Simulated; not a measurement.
Density of states of ZnTe (F-43m) below the valence band maximum, the program with PBE with spin-orbit coupling, rigid bands; cell volume 55.8 Å³.

(energy from edge (eV), 10⁻³ states/eV/cell): (0.006, 16.2); (0.031, 39.5); (0.056, 55.1); (0.081, 69.0); (0.106, 82.1); (0.131, 95.1); (0.156, 108); (0.181, 121); (0.206, 135); (0.231, 149); (0.256, 164); (0.281, 178); (0.319, 202); (0.344, 219); (0.369, 235); (0.394, 253); (0.419, 272); (0.444, 290); (0.469, 310); (0.494, 330); (0.519, 352); (0.544, 373); (0.569, 395); (0.594, 418)

What effective density of states at 300 K does this give (∫ g(E) exp(−E/k_BT) dE, both spins, divided by the cell's size)?

1.5e19 cm⁻³, a density-of-states mass of 0.71 mₑ, valleys and band degeneracy included.

Geometry: cell and atoms relaxed with PBEsol.
